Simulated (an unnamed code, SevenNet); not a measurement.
# How the bulk modulus of CdSiAs₂ (I-42d, No. 122, 8 atoms in the cell; start mp-3078) moves with the method

No measured value is used here.

| level (code) | value (GPa) | cell (Å³/atom) |
|---|---|---|
| SevenNet-l3i5 | 56.8 | 24.84 |
| PBE (unnamed code) | 59.1 | 24.72 |
| PBEsol (unnamed code) | 67.2 | 23.65 |
| r²SCAN (unnamed code) | 68.3 | 23.93 |

SevenNet-l3i5, PBE, PBEsol, r²SCAN: the relaxation could not lower the start's symmetry, so the cell can be a saddle point above a distorted one. PBE, PBEsol, r²SCAN: the bulk modulus is −V dP/dV from two relaxed cells at ±2 % in volume. Each level is taken at its own relaxed cell. Cutoffs differ between the levels. The unnamed code's density-functional and Hartree–Fock values are scalar-relativistic unless marked +SOC, with PAW data made under PBE.

Machine-learned potentials (SevenNet-l3i5) are trained on DFT data: a solid inside that data is no test of them.

A start named mp-… is a Materials Project structure, which need not be a measured phase.

The unnamed code is a first-principles code.
